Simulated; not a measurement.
# A computed series for Pt: response to strain

Consider Pt in the fcc (Cu type) structure (space group Fm-3m, No. 225; relaxed with 0.1 eV smearing).

```xyz
1
Lattice="0.0000 1.9859 1.9859 1.9859 0.0000 1.9859 1.9859 1.9859 0.0000" Properties=species:S:1:pos:R:3 pbc="T T T"
Pt     0.0000     0.0000     0.0000
```

Cartesian axes are those of the cell as printed.

Strains are applied to the cell and any free atomic positions relax; under biaxial strain the out-of-plane vector relaxes too.

Level of theory: Kohn–Sham DFT with the PBE functional, run with PAW and 420 eV plane waves, scalar-relativistic without spin-orbit coupling, earlier PAW set.

Candidates:
(a) biaxial strain +1.15 %, plane normal [111], relaxed out of plane
(b) biaxial strain −2.33 %, plane normal [001], relaxed out of plane
(c) biaxial strain −0.94 %, plane normal [110], relaxed out of plane

Task: Order them by out-of-plane strain, lowest first.

Result: (a) biaxial strain +1.15 %, plane normal [111], relaxed out of plane (-1.29 %), (c) biaxial strain −0.94 %, plane normal [110], relaxed out of plane (+1.29 %), (b) biaxial strain −2.33 %, plane normal [001], relaxed out of plane (+3.27 %)

Whether these cells are dynamically stable was not tested. All final runs are without spin polarisation.
